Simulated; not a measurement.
hcp Ru (0 0 1) on silicon (0 0 1), P on 5 of 5 substrate sites at each interface (film strained to the substrate, faces as cut)

A periodic stack without vacuum, hcp Ru (0 0 1) on silicon (0 0 1), P on 5 of 5 substrate sites at each interface (film strained to the substrate, faces as cut): substrate slab Si50P10, film Ru72, surface cells [[0, -1], [5, 1]] and [[2, 2], [0, 6]], film strained by -3.3 and +0.5 %, faces Si/Si and Ru/Ru as cut (like faces can put a slab off its formula).

The start was prepared with a machine-learned potential, and the result is one local minimum, with the in-plane cell held and forces under 0.04 eV/Å; the film can end far from its bulk form.

All values below come from PBE (plane waves to 420 eV, PAW). Spin–orbit coupling is left out; the runs are not spin-polarised; PBE gaps are too small against experiment. Its k-point mesh 6×2×1, Fermi–Dirac width 0.05 eV.

- interface area: 74.8 Å²
- period: 29.29 Å
- gaps between the outermost planes at the two interfaces: 1.36 and 1.36 Å
- P–Ru contacts across the interfaces within 1.22 times the sum of covalent radii: 30, mean 2.43 Å
- Ru–Si contacts across the interfaces within 1.22 times the sum of covalent radii: 4, mean 2.67 Å
- hole barrier (PBE): 0.38 eV
- electron barrier (PBE): 0.23 eV

```xyz
132
Lattice="5.4700 0.0000 -0.0005 8.2051 13.6744 0.1288 1.8189 2.1035 29.3078" Properties=species:S:1:pos:R:3 pbc="T T T"
Si    13.6341    13.7473     2.5331
Si     2.4561     2.5656     2.4701
Si     5.6053     5.6396     1.5834
Si     8.3383     8.5785     2.4186
Si    11.0649    11.1800     2.3631
P      1.2325     1.2799     1.0174
P      3.1965     3.7801     0.7731
P      7.3308     7.2033     0.9351
P      9.5577    10.0335     1.1208
P     12.6298    12.3287     1.0590
Si    10.9426    13.7778     5.2196
Si     5.4322     2.9275     4.9484
Si     8.2173     5.5989     4.7578
Si     5.4576     8.2483     4.9485
Si     8.2575    11.0511     5.1100
Si     4.0708     1.4431     3.7267
Si     6.6689     4.2958     3.4370
Si     9.7318     6.9011     3.3552
Si     6.8409     9.7463     3.7646
Si     9.6467    12.4429     3.7966
Si    13.6957    13.7652     7.8194
Si     2.7065     2.8678     7.6822
Si     5.4606     5.5954     7.6266
Si     8.1835     8.2678     7.7410
Si    10.9767    10.9618     7.7878
Si     1.3259     1.5229     6.3286
Si     4.0258     4.2539     6.2774
Si     6.8917     6.9244     6.2617
Si     9.5970     9.6042     6.4003
Si    12.3465    12.3800     6.4914
Si    10.9792    13.6785    10.4888
Si     5.4286     2.8213    10.3256
Si     8.1781     5.5971    10.4167
Si     5.4134     8.2769    10.5558
Si     8.2792    10.9474    10.5401
Si     4.0794     1.4361     8.9976
Si     6.7983     4.2395     9.0291
Si     9.5915     6.9335     9.0760
Si     6.8445     9.6059     9.1909
Si     9.5986    12.3335     9.1353
Si    13.7043    13.7582    13.0902
Si     2.6584     2.7584    13.0209
Si     5.4641     5.4550    13.0529
Si     8.0432     8.3002    13.4618
Si    11.1062    10.9055    13.3799
Si     1.3624     1.4235    11.5978
Si     4.0476     4.1502    11.7074
Si     6.8474     6.9530    11.8689
Si     9.5577     9.6024    12.0591
Si    12.3428    12.2738    11.8685
P     11.0725    13.9214    15.8000
P      5.1452     2.8726    15.7580
P      8.2173     5.1678    15.6961
P      4.9743     7.9980    15.8823
P      9.1086    11.4212    16.0444
Si     4.1410     1.4540    14.2838
Si     6.7102     4.0213    14.4538
Si     9.4368     6.6228    14.3984
Si     6.6997     9.5617    15.2341
Si     9.8489    12.6357    14.3473
Ru     5.0613     1.4962    17.6730
Ru     6.4365     3.7784    17.6353
Ru     7.7405     6.0655    17.7315
Ru     9.1008     8.3429    17.7417
Ru    10.4711    10.6062    17.6985
Ru    11.8629    12.9097    17.7490
Ru     2.2481     1.4644    17.5956
Ru     3.7057     3.8116    17.3490
Ru     5.0008     6.1047    17.6811
Ru     6.3989     8.2921    17.7243
Ru     7.5792    10.5468    17.4005
Ru     9.0926    12.9199    17.7835
Ru    13.2213    13.6089    19.9013
Ru     6.3898     2.2385    19.7418
Ru     7.7664     4.4968    19.7938
Ru     9.1102     6.7796    19.8005
Ru    10.4766     9.0663    19.8382
Ru    11.8706    11.3166    19.8100
Ru    10.4908    13.6203    19.8715
Ru     3.6401     2.2319    19.7252
Ru     5.0044     4.4971    19.7313
Ru     6.3599     6.7793    19.8117
Ru     7.7360     9.0901    19.8380
Ru     9.1160    11.3348    19.8386
Ru    13.2136    15.1280    22.0424
Ru     6.3686     3.7397    21.9215
Ru     7.7423     6.0160    21.9442
Ru     9.1048     8.2922    21.9857
Ru    10.4879    10.5785    21.9904
Ru    11.8393    12.8533    22.0239
Ru    10.4779    15.1337    22.0235
Ru     3.6502     3.7290    21.8966
Ru     5.0005     6.0106    21.9493
Ru     6.3970     8.2936    21.9573
Ru     7.7478    10.5816    21.9741
Ru     9.1285    12.8553    22.0085
Ru    13.2253    13.5651    24.2032
Ru     6.3803     2.1767    24.0824
Ru     7.7546     4.4515    24.1009
Ru     9.1060     6.7263    24.1343
Ru    10.4891     9.0126    24.1390
Ru    11.8517    11.2888    24.1806
Ru    10.4737    13.5758    24.2287
Ru     3.6460     2.1711    24.1018
Ru     4.9954     4.4495    24.1168
Ru     6.3761     6.7232    24.1512
Ru     7.7269     9.0112    24.1680
Ru     9.1234    11.2942    24.1760
Ru    13.2041    15.0663    26.3830
Ru     6.3726     3.6958    26.2235
Ru     7.7233     5.9882    26.3148
Ru     9.1173     8.2385    26.2865
Ru    10.4838    10.5252    26.3243
Ru    11.8275    12.8080    26.3309
Ru    10.4838    15.0730    26.4001
Ru     3.6331     3.6845    26.2538
Ru     5.0079     5.9700    26.2867
Ru     6.3879     8.2147    26.2872
Ru     7.7640    10.5255    26.3136
Ru     9.1195    12.8078    26.3940
Ru    13.1574    13.5263    28.4894
Ru     6.3275     2.1342    28.3230
Ru     7.7311     4.3951    28.3758
Ru     9.1228     6.6986    28.4262
Ru    10.4931     8.9619    28.3830
Ru    11.8534    11.2393    28.3932
Ru    10.4182    13.4932    28.7763
Ru     3.6707     2.1660    28.4008
Ru     5.0313     4.3849    28.3417
Ru     6.5447     6.7580    28.7248
Ru     7.7250     9.0127    28.4009
Ru     9.1231    11.2001    28.4442
```
